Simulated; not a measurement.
CsCl-type RuAl, treated with PBE (PAW).

Run with plane-wave cutoff 520 eV, 22×22×22 k mesh, Fermi–Dirac smearing of 0.056 eV (width chosen automatically by the program), no spin polarisation, scalar-relativistic PAW data made under PBE.

Computed at the level's own relaxed cell.

Hill averages of the elastic tensor: K = 203.6 GPa, G = 107.1 GPa. Volume 13.550 Å³/atom, mean atomic mass 64.026 u.

Work out the density, the sound velocities of a polycrystal and the elastic Debye temperature, and Pugh's ratio at this level.

ρ = 1.66054 × 64.026/13.550 = 7.846 g/cm³. v_l = √[(K + 4G/3)/ρ] = 6.645 km/s and v_t = √(G/ρ) = 3.695 km/s. The mean follows from 3/v_m³ = 1/v_l³ + 2/v_t³: v_m = 4.115 km/s. Θ_D = (ħ/k_B) v_m (6π²/V)^(1/3) = 76.38 K Å s/km × 4.115 × 1.6349 Å⁻¹ = 514 K, counting all atoms of the cell. K/G = 1.90, to be set beside Pugh's rough bound of 1.75 between brittle and ductile metals.
